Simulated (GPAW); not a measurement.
# Several settings converged on Tl (P-3m1, 2 atoms in the cell)

```xyz
2
Lattice="1.7248 -2.9875 0.0000 1.7248 2.9875 0.0000 0.0000 0.0000 5.5034" Properties=species:S:1:pos:R:3 pbc="T T T"
Tl     1.7248     0.9958     1.4259
Tl     1.7248    -0.9958     4.1276
```

Base method: PBE, GPAW PAW datasets PBE (gpaw-data 1.0.1) (plane waves; GPAW).

Base settings: mode = pw; ecut = 550 eV; xc = PBE; kpts = 5 5 3; mesh shift (steps) = 0 0 0; occupations.name = methfessel-paxton; occupations.width = 0.1 eV; occupations.order = 0; nbands = -10; convergence.forces = 0.001 eV/Å.

The count of work is k-points × plane waves × bands × iterations; it is no time. Core times come from one kind of shared machine, to one figure; runs under 30 s give none.

**Shifted k-point meshes**

In this ladder: kpts_shift = 0.5 0.5 0.5.

Only quantities that move along the ladder and can be compared are tabulated.

```csv
kpts,free energy less the last step's (meV/atom),pressure (GPa),largest difference of a force vector from the last step's (eV/Å),count of work / last
2 2 1,50.09,3.22,0.000,0.0042
3 3 2,52.21,3.35,0.021,0.013
4 4 3,-43.25,3.05,0.024,0.033
6 6 3,1.10,3.49,0.031,0.063
7 7 4,-17.23,3.05,0.020,0.089
14 14 8,0.00,3.14,0.000,1.0
```

Coarsest kpts that holds the forces within 0.01 eV/Å: not settled: the last two steps still differ by 0.020 eV/Å, over half the tolerance, so the ladder does not show it.

Coarsest kpts that holds the pressure within 0.05 GPa: not settled: the last two steps still differ by 0.10 GPa, over half the tolerance, so the ladder does not show it.

Coarsest kpts that holds the free energy within 5 meV/atom: not settled: the last two steps still differ by 17 meV/atom, over half the tolerance, so the ladder does not show it.

**The k-point mesh at a smearing width of 0.3 eV**

In this ladder: occupations.width = 0.3 eV.

Only quantities that move along the ladder and can be compared are tabulated.

```tsv
kpts	free energy less the last step's (meV/atom)	pressure (GPa)	largest difference of a force vector from the last step's (eV/Å)	count of work / last	core time / last (rough)
4 4 2	51.17	4.99	0.015	0.0085	–
6 6 3	8.86	3.14	0.019	0.016	–
12 12 7	1.45	3.16	0.000	0.17	0.1
18 18 10	-0.61	3.19	0.000	0.47	0.5
21 21 12	0.00	3.19	0.000	1.0	1
```

Coarsest kpts that holds the pressure within 0.5 GPa of the last step, with all finer ones: 6 6 3, at 0.016 of the last step's count of work; the step before is off by 1.8 GPa.

Coarsest kpts that holds the forces within 0.01 eV/Å of the last step, with all finer ones: 12 12 7, at 0.17 of the last step's count of work and about 0.1 of the last step's time; the step before is off by 0.019 eV/Å.

Coarsest kpts that holds the free energy within 5 meV/atom of the last step, with all finer ones: 12 12 7, at 0.17 of the last step's count of work and about 0.1 of the last step's time; the step before is off by 8.9 meV/atom.

On the base run: the starting cell has typed, rounded lattice constants, without a prior relaxation at this level. Its lattice was rescaled by up to half a per cent. One atom was moved a little off its site on purpose. In the base run, with a pressure of about 3 GPa the cell is away from its equilibrium volume at this level. Without a gap this mesh is coarse (it stands for a supercell whose shortest vector is 17 Å).
